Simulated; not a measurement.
Model: C(100) 2x1 dimer surface, 2 rows of 3 dimers, 6 layers, bottom layer H-capped and fixed, every top atom capped by H; cell 10.1 x 7.5 Å; about 4 Å thick over the host's atoms, 24 atoms held. Calculation: PBE-D3(BJ) (plane waves to 420 eV, PAW). Sampling: 1x2x1 k points. The slab states were run without spin polarisation. Slab thickness, cell and mesh are as stated and are not converged limits. Energies are static: no zero-point or thermal part.

End point of the saddle search for this step (that it has no second negative curvature is not shown): the surface fragment of AlH3 exchanges a second ligand with a neighbouring C-H group, starting from the surface left by an earlier step (AlH3 exchanges a ligand with a surface C-H group and H2 forms), after H2 has left. Atoms near the reaction:

| atom | x (Å) | y (Å) | z (Å) |
|---|---|---|---|
| H(31) | 10.692 | 3.141 | 7.369 |
| C(48) | 6.093 | 0.625 | 6.345 |
| C(49) | 7.747 | 0.621 | 6.345 |
| C(50) | 5.734 | 1.886 | 5.540 |
| C(51) | 8.102 | 1.884 | 5.546 |
| C(52) | 6.919 | 1.886 | 4.593 |
| C(53) | 9.434 | 1.885 | 4.670 |
| H(62) | 8.180 | 0.612 | 7.357 |
| H(63) | 5.654 | 0.610 | 7.358 |
| C(64) | 6.067 | 3.148 | 6.354 |
| C(65) | 7.756 | 3.133 | 6.373 |
| C(66) | 5.731 | 4.407 | 5.553 |
| C(67) | 8.099 | 4.401 | 5.557 |
| C(68) | 6.917 | 4.400 | 4.601 |
| C(69) | 9.432 | 4.401 | 4.675 |
| C(70) | 6.917 | 3.145 | 3.782 |
| H(78) | 8.032 | 3.915 | 8.045 |
| C(81) | 7.743 | 5.673 | 6.347 |
| H(94) | 8.182 | 5.723 | 7.350 |
| H(95) | 5.670 | 5.670 | 7.370 |
| Al(a0) | 6.718 | 2.833 | 8.147 |
| H(a2) | 6.875 | 1.848 | 9.375 |
| H(a3) | 7.575 | 4.268 | 8.769 |

Question: Which atoms move along the unstable mode, and how sharp is the barrier?

Answer: 
```
atom        x      y  z (unit mode)
------  -----  -----  -------------
H(78)   -0.08   0.49           0.64
Al(a0)   0.29  -0.24          -0.25
H(a3)    0.07   0.15           0.21
H(a2)    0.11   0.15           0.10
```
The curvature along the mode is -2.7 eV/Å^2 (its overall sign is arbitrary for the vector); the point lies 2.42 eV over the start.

Here AlH3 is the monomer.
